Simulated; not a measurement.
A 73-atom cell of Ag interstitial in alpha quartz, charge 0, off equilibrium (a step of a relaxation). All values below come from PBE, PAW (plane waves to 420 eV). 2×2×2 Γ-centred k-points, spin-polarised from a moment of 1 μB. The relaxation began from the geometry relaxed at the charge before, with small random moves. Other starts of this defect can end lower.

```
73
Lattice="10.042 0.000 0.000 -5.021 8.697 0.000 0.000 0.000 11.019" Properties=species:S:1:pos:R:3 pbc="T T T"
Si    -1.283     2.111     1.836
Si     2.437    -0.117     3.787
Si     1.190     1.982    -0.003
O     -0.974     3.365     2.804
O      0.060     1.600     1.080
O      1.524     1.112     4.337
O      0.943     3.674     4.631
O      3.521     0.400     2.686
O      2.641     1.944     0.770
Si    -1.178     2.157     7.272
Si     2.335    -0.045     9.052
Si     1.360     2.317     5.422
O     -0.983     3.174     8.524
O      0.231     1.892     6.512
O      1.258     0.910     9.807
O      0.901     3.452    10.373
O      3.333     0.830     8.114
O      2.761     2.603     6.197
Si    -3.770     6.426     1.875
Si    -0.027     4.438     3.574
Si    -1.279     6.579     0.000
O     -3.559     7.471     3.105
O     -2.370     6.122     1.113
O     -0.979     5.511     4.326
O     -1.751     7.946     5.031
O      0.904     5.231     2.475
O      0.065     7.078     0.738
Si    -3.701     6.309     7.241
Si    -0.032     4.256     9.284
Si    -1.177     6.527     5.581
O     -3.577     7.643     8.151
O     -2.254     5.897     6.621
O     -0.997     5.321    10.036
O     -1.805     7.841    10.141
O      0.935     5.005     8.212
O      0.233     6.790     6.337
Si     3.858     1.757     1.861
Si     7.359     0.036     3.802
Si     6.268     2.256    -0.040
O      3.981     2.989     2.935
O      5.254     1.579     1.047
O      6.467     1.041     4.699
O      5.864     3.628     4.702
O      8.241     0.842     2.709
O      7.670     2.564     0.720
Si     3.778     2.225     7.410
Si     7.456     0.107     9.062
Si     6.337     2.373     5.614
O      3.791     3.430     8.511
O      5.280     2.055     6.804
O      6.486     1.216     9.746
O      5.685     3.662    10.391
O      8.290     0.738     7.817
O      7.789     2.785     6.226
Si     1.206     6.709     1.834
Si     4.831     4.232     3.609
Si     3.871     6.931    -0.034
O      1.262     7.775     3.040
O      2.635     6.707     1.032
O      3.788     5.255     4.336
O      3.333     7.853     4.740
O      5.686     5.022     2.463
O      5.252     7.105     0.789
Si     1.363     6.368     7.430
Si     4.835     4.449     9.241
Si     3.781     6.457     5.444
O      1.524     7.572     8.513
O      2.760     6.074     6.654
O      3.980     5.693     9.907
O      3.519     8.284    10.164
O      5.868     5.051     8.148
O      5.280     6.623     6.050
Ag     3.076     4.332     0.914
```

Which atoms (counted from 1) feel the largest forces, and how much energy is released by the end of this relaxation?


```json
[
 {"atom": "O40", "Fx": "0.20", "Fy": "0.07", "Fz": "0.65", "size (eV/Å)": "0.68"},
 {"atom": "O69", "Fx": "0.23", "Fy": "0.07", "Fz": "-0.48", "size (eV/Å)": "0.54"},
 {"atom": "Si3", "Fx": "0.49", "Fy": "-0.13", "Fz": "0.16", "size (eV/Å)": "0.53"},
 {"atom": "Si55", "Fx": "0.00", "Fy": "-0.29", "Fz": "-0.42", "size (eV/Å)": "0.51"},
 {"atom": "O59", "Fx": "-0.19", "Fy": "0.41", "Fz": "0.15", "size (eV/Å)": "0.48"},
 {"atom": "O9", "Fx": "-0.34", "Fy": "-0.30", "Fz": "-0.10", "size (eV/Å)": "0.47"}
]
```
Relaxation lowers the energy by 0.18 eV.
